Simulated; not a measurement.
**BeSe: response to strain**

Take BeSe in the zinc blende structure (space group F-43m, No. 216) as the base.

```yaml
crystal:
  lattice:
    - [0.00000, 2.58889, 2.58889]
    - [2.58889, 0.00000, 2.58889]
    - [2.58889, 2.58889, 0.00000]
  atoms:
    - { symbol: Se, position: [0.75000, 0.75000, 0.75000] }
    - { symbol: Be, position: [0.00000, 0.00000, 0.00000] }
```

Cartesian axes are those of the cell as printed.

Strains are applied to the cell and any free atomic positions relax; under biaxial strain the out-of-plane vector relaxes too.

Calculations: PBE (PAW; 420 eV plane waves; spin-orbit coupling left out).

| biaxial strain, plane normal [001], relaxed out of plane (%) | band gap (eV) |
|---|---|
| -2.97 | 2.37 |
| -1.6 | 2.51 |
| -1.21 | ? |
| -0.62 | 2.61 |
| 0 | 2.67 |

Fit E_g = E₀ + Dε (ε in %) to the rows shown and predict the withheld row.

Least squares on the printed values gives E₀ = 2.67 eV, D = 101 meV per % of strain (largest residual 0.00 eV); this predicts 2.55 eV, and the run gives 2.55 eV, in agreement.

Whether these cells are dynamically stable was not tested.
